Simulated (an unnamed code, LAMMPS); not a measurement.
**Ladder of methods for the lattice parameter c of α-quartz-type GeO2 (metastable phase)**

Reference value: 5.652 Å (measured, temperature not stated, not corrected to a static lattice; as tabulated in Saito and Ono (2011), arXiv:1008.4998).

Task: What do ionic model pedone2006, PBE, PBE-D3(BJ), r²SCAN-D4, HSE06 give, and how far is each from the reference?

Result: 
| level (code) | value (Å) | difference (%) |
|---|---|---|
| ionic model pedone2006 (rigid ions, LAMMPS) | 5.955 | +5.36 |
| PBE (unnamed code) | 5.769 | +2.07 |
| PBE-D3(BJ) (unnamed code) | 5.720 | +1.20 |
| r²SCAN-D4 (unnamed code) | 5.656 | +0.07 |
| HSE06 (unnamed code) | 5.700 | +0.85 |

Leaving aside ionic model pedone2006 (such potentials are often fitted to it): The reference's temperature isn't stated, so close values are not ranked against it. Off by more than 1.75 %, or 2.45 % on the side where a correction would as a rule narrow the miss (bounds picked here): PBE (+2.07 %).

The reference isn't brought to a static lattice, while the calculations are for one, so the differences are not the levels' errors alone.  Cutoffs and k meshes differ between the levels. The unnamed code's density-functional and Hartree–Fock values are scalar-relativistic unless marked +SOC, with PAW data made under PBE.

Empirical potentials (ionic model pedone2006) are fitted to chosen data: where that held the value shown, agreement is built in, and what lay outside the fit can be far off.

Differences are worked out from the printed values.

The unnamed code is a first-principles code.
